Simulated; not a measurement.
The reference is AlAs in the zinc blende structure (space group F-43m, No. 216; a = 5.674 Å).

Levels (PAW, earlier PAW set): PBEsol (420 eV, no SOC); r2SCAN (500 eV, no spin-orbit coupling); HSE06 (420 eV, no spin-orbit coupling); PBEsol+SOC (420 eV, spin-orbit coupling included); HSE06+SOC (420 eV, noncollinear with spin-orbit coupling).

At the geometry relaxed with PBEsol, these levels gave the following band gaps, in shuffled order: (a) 1.25 eV, (b) 1.34 eV, (c) 1.81 eV, (d) 1.99 eV, (e) 2.09 eV.

Question: Match each gap to its level.

Answer: (a) PBEsol+SOC; (b) PBEsol; (c) r2SCAN; (d) HSE06+SOC; (e) HSE06.

Single points use the geometry relaxed with PBEsol. The hybrid gap comes from the SCF mesh plus the semilocal run's edge points and a few special points and is an upper bound. Differences between runs with and without spin-orbit coupling are approximate. Stability against distortions was not tested.
